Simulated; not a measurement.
MoSi2: response to strain

Take MoSi2 (space group I4/mmm, No. 139; a = 3.217 Å, c = 7.875 Å; relaxed with 0.1 eV smearing) as the base. Axes: x, y, z lie along a, b, c of the conventional cell.

Strains are applied to the cell and any free atomic positions relax; under biaxial strain the out-of-plane vector relaxes too; under stress the whole cell relaxes.

The values are results of Kohn–Sham DFT with the PBE functional, run with PAW and 420 eV plane waves, no SOC, earlier PAW set, not measurements.

Notes on the quantities. energy relative to the base: free energy F; pressure: mean of the normal stresses, compression positive.

| variant | volume per atom | energy relative to the base | pressure |
|---|---|---|---|
| base | 13.58 Å³ | 0 meV/atom | 0.0 GPa |
| biaxial strain −2.32 %, plane normal [001], relaxed out of plane | 13.08 Å³ | +23 meV/atom | 7.9 GPa |
| biaxial strain +0.97 %, plane normal [001], relaxed out of plane | ? | ? | ? |
| uniaxial strain ε_yy = +0.90 % | 13.70 Å³ | +1.3 meV/atom | -1.7 GPa |
| uniaxial strain ε_zz = +2.72 % | 13.95 Å³ | +14 meV/atom | -5.4 GPa |
| uniaxial stress, 1 GPa tension along x | 13.61 Å³ | +0.1 meV/atom | – |

Problem. Some entries are withheld; estimate them.

Solution. 
- biaxial strain +0.97 %, plane normal [001], relaxed out of plane, volume per atom: 13.80 Å³
- biaxial strain +0.97 %, plane normal [001], relaxed out of plane, energy relative to the base: +3.7 meV/atom
- biaxial strain +0.97 %, plane normal [001], relaxed out of plane, pressure: -2.9 GPa

Beyond what the load breaks, stability against distortions was not tested. All final runs are without spin polarisation.
